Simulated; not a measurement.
By hand: formation energy of AgHO (P4/nmm) from the elements

This concerns the formation energy of AgHO (P4/nmm) from the elements. Reaction: Ag (fcc) + 1/2 H2 (gas) + 1/2 O2 (gas) → AgHO (P4/nmm). A negative value means that the right-hand side lies lower. The value is per atom of the solid.

AgHO (P4/nmm), 6 atoms in the cell; this is a structure built by hand that this text hasn't matched to a measured one; metallic (partly filled levels) with PBE. Conventional cell: a = b = 4.716 Å, c = 2.918 Å, α = β = γ = 90.00°.

Method: PAW, neutral cells at 0 K with nuclei at rest, on structures from PBE+D3(BJ). The program runs with its default PAW set. Other levels take these structures. The lattices are those relaxed with PBE+D3(BJ), so at other levels the solids can be strained, which adds to the spread. A dispersion term (D3(BJ), or D4 for r2SCAN) was computed beside these levels and is taken off wherever the name lacks it.

Total energies of the cells in eV, at zero smearing width. They compare only within one column; the weights balance every element.

```csv
cell,atoms,weight,r2SCAN,RPBE
AgHO (P4/nmm),6,+1,-16374.87648,-16365.05575
Ag (fcc),1,−2,-7603.94285,-7598.49388
H2 (gas),2,−1,-31.88988,-32.07149
O2 (gas),2,−1,-1131.96020,-1133.88935
```

r2SCAN: (-16374.87648) − 2 × (-7603.94285) − (-31.88988) − (-1131.96020) = -3.141 eV; dividing by 6 atoms gives -0.52 eV/atom.

RPBE: (-16365.05575) − 2 × (-7598.49388) − (-32.07149) − (-1133.88935) = -2.107 eV; dividing by 6 atoms gives -0.35 eV/atom.

What follows from the r2SCAN value: A formula unit of AgHO has 3 atoms, so it forms with -0.5234 × 3 = -1.570 eV, or -151.5 kJ/mol at 96.485 kJ/mol per eV.
